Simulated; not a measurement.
Start from P in the black-P type structure (space group Cmce, No. 64; a = 3.3022 Å, b = 10.6909 Å, c = 4.4666 Å; layered, stacked along the Cartesian y axis).

All numbers come from r2SCAN+rVV10/PAW, no SOC, earlier PAW set.

Before the change:

| Item | Value |
|---|---|
| Volume per atom | 19.71 Å³ |
| Band gap | zero |

Now apply this change: Bi takes the place of P on all its sites, then cell and atoms are relaxed.

Tabulated Pauling electronegativity and covalent radius: P 2.19, 1.07 Å; Bi 2.02, 1.48 Å.

Task: Predict the new volume per atom.

Result: The volume per atom increases by 15.62 Å³, from 19.71 Å³ to 35.33 Å³.

Task: Predict the new band gap.

Result: The band gap is still zero.

Spin-orbit coupling, missing from the scalar runs, can matter with Bi. Whether these cells are dynamically stable was not tested. For Bi in this form, whether it has been made was not checked. Bi changed shape or symmetry markedly on relaxing and may have left the parent's structure type. Gaps under 0.05 eV, about the width of the smearing, are given as zero. This is not the structure that Bi has at room temperature and ambient pressure. The zero or small gap of P can change with the level of theory.
